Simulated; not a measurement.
Question: Name crystals whose electron conductivity mass lies between 0.32 and 0.49 mₑ and whose band gap lies between 1.95 and 3 eV, by the program with r2SCAN, rigid bands.

Answer: Many crystals can fit; among those computed here:
- Rb₂S (Fm-3m): 0.37 mₑ, 2.44 eV
- CsH (Fm-3m): 0.47 mₑ, 2.61 eV
- BaS (Fm-3m): 0.44 mₑ, 2.51 eV
- 4H-SiC (P6_3mc): 0.36 mₑ, 2.60 eV
- KTaO3 (Pm-3m): 0.45 mₑ, 2.64 eV

Masses are for dilute carriers at 300 K, harmonic means over directions unless an axis is named. Spin-orbit coupling is left out.

Formula and space group known from diffraction (Crystallography Open Database), not checked to be the room-temperature form: BaS (Fm-3m), CsH (Fm-3m), Rb2S (Fm-3m). The missing spin-orbit coupling matters most for KTaO3 (Pm-3m).
